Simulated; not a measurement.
## RuO2, point defects

Consider a 12-atom supercell of RuO₂ in the rutile structure (space group P4_2/mnm, No. 136) at its relaxed geometry.

```yaml
crystal:
  lattice:
    - [4.52339, 0.00000, -3.11902]
    - [0.00000, 4.52339, -3.11902]
    - [0.00000, 4.52339, 3.11902]
  atoms:
    - { symbol: Ru, position: [0.50000, 0.75000, 0.75000] }
    - { symbol: Ru, position: [0.50000, 0.25000, 0.25000] }
    - { symbol: Ru, position: [0.00000, 0.00000, 0.00000] }
    - { symbol: Ru, position: [0.00000, 0.50000, 0.50000] }
    - { symbol: O, position: [0.80567, 0.75000, 0.05567] }
    - { symbol: O, position: [0.80567, 0.25000, 0.55567] }
    - { symbol: O, position: [0.30567, 0.19433, 0.50000] }
    - { symbol: O, position: [0.30567, 0.69433, 0.00000] }
    - { symbol: O, position: [0.69433, 0.80567, 0.50000] }
    - { symbol: O, position: [0.69433, 0.30567, 0.00000] }
    - { symbol: O, position: [0.19433, 0.75000, 0.44433] }
    - { symbol: O, position: [0.19433, 0.25000, 0.94433] }
```

One neutral defect a cell, atoms relaxed at fixed cell.

Method: PBE/PAW, scalar-relativistic without spin-orbit coupling.

```csv
case,largest displacement of a host atom from its site in the perfect cell,pressure
perfect supercell,–,0.0 GPa
O interstitial (started 1.72 Å from the nearest host atom),(withheld),14.2 GPa
Ru interstitial (started 1.72 Å from the nearest host atom),(withheld),24.2 GPa
B on a Ru site,(withheld),(withheld)
```

Q: Complete the table.

A: 
- O interstitial (started 1.72 Å from the nearest host atom), largest displacement of a host atom from its site in the perfect cell: 0.24 Å
- Ru interstitial (started 1.72 Å from the nearest host atom), largest displacement of a host atom from its site in the perfect cell: 0.38 Å
- B on a Ru site, largest displacement of a host atom from its site in the perfect cell: 0.37 Å
- B on a Ru site, pressure: -0.8 GPa

In so small a cell the defect repeats every few ångströms: this is an ordered compound, not a dilute defect. No Hubbard U is applied. All final runs are without spin polarisation. The B atom starts on the Ru site but relaxes well off its centre; it isn't counted as a host atom.
